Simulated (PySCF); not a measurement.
PySCF 2.14.0, B3LYP/def2-svp, df: Al2(mu-Cl)2(F)4 ([F][Al]([F])[Cl].[F][Al]([F])[Cl]), 8 atoms. The geometry is a generated start, not checked to be a minimum at this level.

```
Quantity                      Result
-------------------  ---------------
task                          energy
method                         b3lyp
basis                       def2-svp
two-electron scheme  density fitting
mol.max_memory               3000 MB
mf.max_cycle                     100
mf.conv_tol          1e-09 (default)
mf.grids.level           3 (default)
basis functions                  128
grid points                   133168
```

```xyz
8

Al     1.4605     0.0461     0.0142
Al    -1.4586    -0.0448    -0.0178
Cl    -0.0490     1.5996    -0.0705
F      2.1705     0.0823     1.4929
F      2.3117     0.0628    -1.3851
Cl     0.0499    -1.5988    -0.0432
F     -2.2035    -0.0595     1.4434
F     -2.2814    -0.0878    -1.4339
```

With the defaults (mf.DIIS = CDIIS, mf.diis = true, mf.init_guess = minao, mf.diis_space = 8, mf.damp = 0, mf.diis_start_cycle = 1, mf.level_shift = 0) it converges in 11 Fock builds. One run each on 2 threads, 1 BLAS thread, with these changes:
- mf.diis = false
- mf.level_shift = 0.1 Hartree
- mf.diis = false, mf.damp = 0.7, mf.diis_start_cycle = 999
- mf.diis_space = 5
- mf.DIIS = EDIIS
- mf.init_guess = huckel
- mf.diis_space = 3
- mf.init_guess = mod_huckel
- mf.DIIS = ADIIS

Question: Which of these changes keep the SCF from converging, or lead it to another solution?

Answer: No convergence: mf.DIIS = EDIIS; mf.diis = false (the run ends without SCF convergence in 100 cycles). The rest reach the solution of the defaults.

| setting | Fock builds | end |
|---|---|---|
| the defaults | 11 | same solution |
| mf.level_shift = 0.1 Hartree | 11 | same solution |
| mf.diis_space = 5 | 12 | same solution |
| mf.init_guess = mod_huckel | 13 | same solution |
| mf.diis_space = 3 | 13 | same solution |
| mf.init_guess = huckel | 13 | same solution |
| mf.DIIS = ADIIS | 16 | same solution |
| mf.diis = false, mf.damp = 0.7, mf.diis_start_cycle = 999 | 27 | same solution |
| mf.DIIS = EDIIS | 101 | no convergence |
| mf.diis = false | 101 | no convergence |
